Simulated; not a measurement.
The complex Mo vacancy + Sn on the Mo site in bcc Mo (the Mo site; Mo 2.74 Å away) and its isolated parts, neutral cells.

The numbers are results of PBE, PAW (plane waves to 420 eV), not measurements. Details: 54-site cell; 4×4×4 shifted k-points; no spin–orbit coupling; not converged in cell size; the relaxation kept the symmetry of the starting site.

```json
[
 {"defect": "Mo vacancy", "charge": "0", "E_f, elements as references (eV)": "2.96"},
 {"defect": "Sn on the Mo site", "charge": "0", "E_f, elements as references (eV)": "0.69"},
 {"defect": "Mo vacancy + Sn on the Mo site", "charge": "0", "E_f, elements as references (eV)": "2.90"}
]
```

Binding energy, the parts less the complex: 2.96 + 0.69 − (2.90) = 0.75 eV, bound.
